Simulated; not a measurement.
The starting structures come from a database of crystals and need not be the phases stable at ambient conditions.

By PBEsol, the system below comes out a metal.

Number of open channels a spin (the run has no spin polarisation) at the Fermi level over the two-dimensional zone of NbN (P6_3/mmc, anti-NiAs type, with N on the Ni sites, 4 atoms a cell, 10.9 Å³ an atom, -14 GPa at this level), current along the normal of (001), in fractions of the in-plane reciprocal vectors; no spin-orbit coupling.

Computed with PBEsol (plane waves, PAW).

```
|333333000000003333333333300000033333|
|333333000000000033333333330000003333|
|333333000000000003333333330000000333|
|000000000000000000000000000000000000|
|000000000000000000000000000000000000|
|000000000000000000000000000000000000|
|000000000000000000000000000000000000|
|000000000003333333330000000000033333|
|300000000003333333333000000000033333|
|333000000003333333333330000000033333|
|333300000003333333333333000000033333|
|333330000000333333933333300000003333|
|333333000000333333333333330000003333|
|333333000000003333333333330000000033|
|333333000000000333333333330000000003|
|033333000000000003333333330000000000|
|000330000000000000033333300000000000|
|000000000000000000000000000000000000|
|000000000000000000000000000000000000|
|000000000000000000000000000000000000|
|330000000000333333000000000000003333|
|333330000003333333333000000000033333|
|333330000000333333333300000000033333|
|333333000000033333333333000000033333|
```
Scale: ten equal steps from 0 (start of '0') to 3 (end of '9'), in the order '0123456789'; x runs from -0.500 to 0.472, y from -0.500 (bottom) to 0.472 (top).

Question: The cell's area is 7.75 Å². Estimate the mean number of channels and the conductance per area of one spin.

Answer: Mean 0.37 channels, 64 % of the zone closed; G/A = 3.874 × 10⁻⁵ S × 0.37 / 7.75 Å² = 0.18 × 10¹⁵ S/m².
